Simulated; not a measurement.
```yaml
crystal:
  lattice:
    - [4.27083, 0.00000, 0.00000]
    - [-2.13542, 3.69865, 0.00000]
    - [0.00000, 0.00000, 10.46730]
  atoms:
    - { symbol: As, position: [0.00000, 0.00000, 0.74767] }
    - { symbol: P, position: [0.33333, 0.66667, 0.41598] }
    - { symbol: As, position: [0.66667, 0.33333, 0.08655] }
    - { symbol: In, position: [0.00000, 0.00000, 0.99987] }
    - { symbol: In, position: [0.33333, 0.66667, 0.66078] }
    - { symbol: In, position: [0.66667, 0.33333, 0.33914] }
```

No spin polarisation.

Method: plane-wave PAW DFT at the r2SCAN level (unnamed code 500 eV), no spin-orbit coupling. Settings: 9×9×4 k-points, 0.05 eV Fermi–Dirac smearing.

What is the computed valence-band top at Γ (three highest levels, from the VBM)?

0.00, 0.00, -0.07 eV.

What band gap does the calculation give?

0.33 eV.

Estimate the gap character (in this cell's own zone, which can be folded).

Direct at Γ.

Each cell is one ordered arrangement of few atoms, which overstates ordering effects compared with a random alloy. No phonon test of stability was made. The cell was made from InP by this change: x(As) = 0.667, 6 atoms, P3m1.
